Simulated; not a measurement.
The parent structure is SnO in the litharge type structure (space group P4/nmm, No. 129; a = 3.770 Å, c = 4.560 Å; layered, stacked along the Cartesian z axis). Axes: x, y, z lie along a, b, c of the conventional cell.

Structures relaxed with PBEsol-D3(BJ), PAW, 420 eV (without spin-orbit coupling).

Base:

Simulated powder pattern, Cu Kα, λ = 1.54184 Å (kinematic, ideal powder, no thermal factors, no anomalous dispersion; the 8 strongest lines at most, above 2 %, up to 2θ = 90°):

```tsv
2θ (°)	I/Imax (%)	hkl
30.77	100	(101)
33.62	29	(110)
39.53	9.4	(002)
48.28	18	(200)
52.84	27	(112)
58.35	31	(211)
66.31	11	(103)
86.14	10	(213)
```

Modification: compressive biaxial strain of 1.13 % in the plane normal to [001], as in epitaxy on a mismatched substrate; the out-of-plane cell vector and the atoms relax.

Task: Predict the new powder pattern.

Result: 
Simulated powder pattern, Cu Kα, λ = 1.54184 Å (kinematic, ideal powder, no thermal factors, no anomalous dispersion; the 8 strongest lines at most, above 2 %, up to 2θ = 90°):

| 2θ (°) | I/Imax (%) | hkl |
|---|---|---|
| 30.91 | 100 | (101) |
| 34.01 | 29 | (110) |
| 39.28 | 9.7 | (002) |
| 48.87 | 17 | (200) |
| 52.92 | 27 | (112) |
| 58.95 | 31 | (211) |
| 66.05 | 11 | (103) |
| 86.34 | 10 | (213) |

The indices refer to the base's conventional cell; one index is shown for lines that coincide.

The k-mesh is 12×12×10. At this level the bands overlap and SnO comes out without a gap, whereas the real compound is a semiconductor. Stability against distortions was not tested. The final runs are not spin-polarised.
